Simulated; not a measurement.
```
CELL_PARAMETERS angstrom
     28.22083     0.00000     0.00000
     13.52248    19.95514    -1.01833
      0.00000     0.00000     4.07333
ATOMIC_POSITIONS crystal
  Ge 0.10910 0.00901 0.40495
  Ge 0.05444 0.13439 0.49466
  Ge 0.11852 0.17515 0.49875
  Ge 0.06028 0.30009 0.54784
  Ge 0.98751 0.02004 0.03540
  Ge 0.92903 0.14163 0.05119
  Ge 0.99399 0.17926 0.01393
  Ge 0.93486 0.30302 0.06397
  Ge 0.99915 0.34277 0.06088
  Ge 0.93976 0.46703 0.09808
  Ge 0.87375 0.34309 0.57930
  Ge 0.81468 0.46683 0.62142
  Ge 0.35637 0.00594 0.39556
  Ge 0.30548 0.13064 0.48812
  Ge 0.37299 0.16834 0.53617
  Ge 0.31281 0.29471 0.57164
  Ge 0.23251 0.00798 0.90420
  Ge 0.17949 0.13293 0.98421
  Ge 0.24401 0.17382 0.99998
  Ge 0.18560 0.29890 0.04810
  Ge 0.25073 0.33851 0.07905
  Ge 0.19057 0.46463 0.10686
  Ge 0.12417 0.34126 0.55872
  Ge 0.06469 0.46652 0.59375
  Ge 0.12867 0.50772 0.61427
  Ge 0.06808 0.63374 0.63485
  Ge 0.13113 0.67673 0.66222
  Ge 0.07016 0.80332 0.67801
  Ge 0.00321 0.50835 0.10342
  Ge 0.94278 0.63313 0.12606
  Ge 0.00600 0.67503 0.14051
  Ge 0.94400 0.80023 0.14780
  Ge 0.00705 0.84269 0.17281
  Ge 0.93749 0.96613 0.11426
  Ge 0.88150 0.84133 0.64975
  Ge 0.81416 0.96558 0.61409
  Ge 0.62998 0.00426 0.61761
  Ge 0.56230 0.12852 0.58831
  Ge 0.62413 0.17232 0.60781
  Ge 0.56269 0.29728 0.62011
  Ge 0.49487 0.99882 0.99558
  Ge 0.43551 0.12570 0.03130
  Ge 0.49938 0.16807 0.08841
  Ge 0.43838 0.29428 0.10416
  Ge 0.50096 0.33768 0.12766
  Ge 0.44079 0.46318 0.15432
  Ge 0.37615 0.33713 0.60936
  Ge 0.31571 0.46347 0.63095
  Ge 0.37921 0.50529 0.66344
  Ge 0.31969 0.63091 0.70185
  Ge 0.38353 0.67230 0.72257
  Ge 0.32536 0.79728 0.77700
  Ge 0.25369 0.50694 0.13697
  Ge 0.19343 0.63329 0.15879
  Ge 0.25804 0.67367 0.21173
  Ge 0.19929 0.79917 0.26557
  Ge 0.26410 0.84026 0.29114
  Ge 0.21195 0.96526 0.38812
  Ge 0.13705 0.84112 0.77611
  Ge 0.08812 0.96538 0.88647
  Ge 0.87498 0.00952 0.61683
  Ge 0.80964 0.13404 0.59731
  Ge 0.86826 0.18063 0.56565
  Ge 0.80874 0.30423 0.59646
  Ge 0.75251 0.00731 0.11793
  Ge 0.68612 0.13170 0.10241
  Ge 0.74811 0.17465 0.10555
  Ge 0.68676 0.29945 0.11953
  Ge 0.74807 0.34349 0.10942
  Ge 0.68892 0.46721 0.14488
  Ge 0.62541 0.33976 0.62933
  Ge 0.56537 0.46444 0.65808
  Ge 0.62795 0.50698 0.65798
  Ge 0.56906 0.63099 0.70133
  Ge 0.63331 0.67098 0.69671
  Ge 0.57414 0.79465 0.74067
  Ge 0.50406 0.50522 0.16902
  Ge 0.44480 0.63020 0.21032
  Ge 0.50802 0.67207 0.21558
  Ge 0.44997 0.79640 0.27023
  Ge 0.51274 0.83834 0.26323
  Ge 0.45923 0.96070 0.44169
  Ge 0.38906 0.83898 0.78699
  Ge 0.33501 0.96390 0.87807
  Ge 0.87852 0.50750 0.60963
  Ge 0.81853 0.63162 0.63558
  Ge 0.88115 0.67398 0.63413
  Ge 0.81928 0.79860 0.64003
  Ge 0.75359 0.50679 0.13606
  Ge 0.69432 0.63055 0.17977
  Ge 0.75732 0.67206 0.14637
  Ge 0.69612 0.79612 0.16382
  Ge 0.75751 0.83948 0.14595
  Ge 0.69156 0.96377 0.11558
  Ge 0.63458 0.83884 0.67363
  Ge 0.56961 0.95974 0.54379
```

Relaxed with PBE.

**Question.** Which line defects does this cell hold, and where do they run?

**Answer.** Ge (diamond structure), 30 degree partial dipole on the glide set: two lines along the third cell vector, Burgers vector (1.18, 0.00, 2.04) Å and its opposite, glide plane {111}, near (x, y) = (27, 18) Å and (13, 18) Å.
